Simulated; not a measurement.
**A constructed model of the (0001) surface of wurtzite CdSe (in the relaxation 1 Se–Se bonds broke), Cd-terminated, 2x2 Se adatom at T4 (bottom of the slab: 2 H on 4 bottom sites)**

Calculation: PBE (plane waves to 420 eV, PAW).

Slab: 35 atoms, 14.8 Å thick at the start with caps and adatoms; k 3x3x1, smearing 0.025 eV, dipole-corrected; 8 atoms held, the rest relaxed; start symmetry kept, larger cells not searched; no spin, no spin-orbit, no U. In PBE it lies 0.04 eV a 1x1 cell over the lowest computed structure of the same composition (2x2 Se adatom at H3).

```
Quantity                                                                Value
-----------------------------------------------  ----------------------------
gap of the slab on its k-mesh                                         0.56 eV
highest filled level below the top vacuum level                       5.43 eV
energy released by relaxation                                         3.23 eV
cost                                             very roughly 40 core-minutes
```
